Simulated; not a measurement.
## PBE against r2SCAN: GaCuSe2, pressure 1.8 GPa

The parent structure is GaCuSe$_{2}$ in the chalcopyrite structure (space group I-42d, No. 122; a = 5.6720 Å, c = 11.2632 Å).

(Cell as relaxed with PBE.)

Levels (PAW, earlier PAW set): PBE (420 eV, spin-orbit coupling left out); r2SCAN (500 eV, no spin-orbit coupling).

Each level relaxes its own structure.

```tsv
base	PBE	r2SCAN
volume per atom	22.65 Å³	21.81 Å³
lattice parameter a	5.672 Å	5.608 Å
band gap	zero	0.57 eV
```

The change: cell and atoms relaxed at a pressure of 1.8 GPa.

```tsv
quantity	PBE	r2SCAN
valence-band top at Γ (three highest levels, from the VBM)	0.00, -0.10, -0.10 eV	0.00, -0.11, -0.11 eV
volume per atom	22.02 Å³	21.29 Å³
```

PBE's volume per atom lies 0.73 Å³ above r2SCAN's (3.4 %). Neither level is exact; r2SCAN is the comparison here, not a measurement.

Load acts through the strain it causes; cell and atoms are relaxed under it. Whether these cells are dynamically stable was not tested. The final runs are not spin-polarised. A zero or small gap of GaCuSe2 can be the functional's error rather than a property of the material.
